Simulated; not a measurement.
Take GaAs in the zinc blende structure (space group F-43m, No. 216; a = 5.6667 Å) as the base.

It is then changed as follows: every lattice vector is shortened by 2.50 %; the atoms relax in the strained cell.

Computed with DFT with r2SCAN, PAW potentials and a 500 eV plane-wave cutoff, spin-orbit coupling left out.

Base, band edges from the VBM (valence, conduction): X -2.75, 1.78; W -3.40, 5.00; L -1.17, 1.35; Γ 0.00, 0.96; K -2.32, 2.28; U -2.32, 2.28 eV.

Give the band edges at the high-symmetry points of the new zone, measured from its valence-band maximum.


```csv
point,valence edge (eV),conduction edge (eV)
Γ,0.00,1.59
X,-3.04,1.63
U,-2.56,2.23
K,-2.56,2.23
L,-1.30,1.59
W,-3.78,5.11
```

The gap is 1.59 eV, direct at Γ but only just: the conduction edge at L is almost level with that at Γ, so their order is too close to call at this level.

Semilocal Kohn–Sham gaps tend to fall short of experiment. No phonon test of stability was made.
